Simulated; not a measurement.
Structures of equal composition on the (111) surface of fcc Pd: a layer of Cr in place of the second plane; a layer of Cr in place of the third plane. The slabs share one bottom face, and each structure is named by its start. These are constructed structures in small cells; real faces may alloy, dewet or reconstruct in larger ones, and not all known structures of the face are among them. Slabs of about 11 Å with all that they carry, Fermi-Dirac smearing of 0.1 eV. Bottom of the slabs: a bare face, its two planes held. Relaxed from the named starts with such symmetry as they have, on meshes of like density; energies extrapolated to zero smearing; no spin-orbit coupling, no U. Both ran with spin in 1x1 cells, which keep all Cr moments of the layer parallel (ferromagnetic); antiferromagnetic orders within the layer need larger cells, weren't tried, and could lie lower and change the ranking.

Method: PBE (plane waves to 420 eV, PAW).

Question: Put the candidates in order of energy per 1x1 cell, lowest first, for PBE.

Answer: a layer of Cr in place of the second plane (0.000 eV [spin, 2.2 μB a cell]), a layer of Cr in place of the third plane (0.023 eV [spin, 1.8 μB a cell])
